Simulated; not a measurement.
Subject: the surface energy of the MoP(1 0 -1 0) slab, the mean of its two faces. Reaction: 8 MoP (P-6m2) → cell A.

Cell A: a slab of MoP (P-6m2) cut along (1 0 -1 0), 16 atoms, rectangular cell of 3.24 × 3.19 Å (10.4 Å²), symmetry Pmm2 within 0.02 Å, 20.4 Å thick under 16 Å of vacuum, in-plane vectors held at the crystal's; planes from bottom to top: (Mo | P) × 8, its two faces unlike (dipole correction applied); all atoms within 0.5 Å of the crystal's sites, in a cell too small to show a reconstruction; the host is a cell whose start was taken from, or built on, an entry of a structure database, and that this text hasn't matched to a measured one; spin state with PBE: run without spin, k-point mesh 9×9×1.
```xyz
16
Lattice="3.2417 0.0000 0.0000 0.0000 3.1941 0.0000 0.0000 0.0000 36.5875" Properties=species:S:1:pos:R:3 pbc="T T T"
Mo     1.7527     0.0000     8.2281
P      0.1319     1.5971     8.8632
Mo     0.1319     0.0000    10.7682
P      1.7527     1.5971    11.7326
Mo     1.7527     0.0000    13.6243
P      0.1319     1.5971    14.5412
Mo     0.1319     0.0000    16.4101
P      1.7527     1.5971    17.3456
Mo     1.7527     0.0000    19.2170
P      0.1319     1.5971    20.1540
Mo     0.1319     0.0000    22.0250
P      1.7527     1.5971    22.9633
Mo     1.7527     0.0000    24.8334
P      0.1319     1.5971    25.7674
Mo     0.1319     0.0000    27.5875
P      1.7527     1.5971    28.6390
```

Reference: MoP (P-6m2), 2 atoms in the cell, the relaxed perfect crystal repeated, atoms not moved again; this is a cell whose start was taken from, or built on, an entry of a structure database, and that this text hasn't matched to a measured one; spin state with PBE: run without spin, k-point mesh 9×9×11 on the run's own vectors.

Computed with an electronic-structure code (plane waves, PAW), its PAW set soft_1, cutoff 420 eV. The structures are at rest with PBE, within the held lattices. Neutral cells; Fermi-Dirac smearing of at most 0.05 eV in the solids, energies taken to zero width. A dispersion term (D3(BJ), or D4 for r2SCAN) was computed beside these levels and is taken off wherever the name lacks it. Space groups of crystals are read within 0.01 Å. Nuclei at rest; no vibrational terms. The structures are the rest points that the relaxations reached, not proven lowest. No correction for cell size.

Task: Give the value at the level PBE.

Result: 2.11 J/m², for 8 MoP (P-6m2) → cell A.

The program is a quantum-chemistry and plane-wave code.
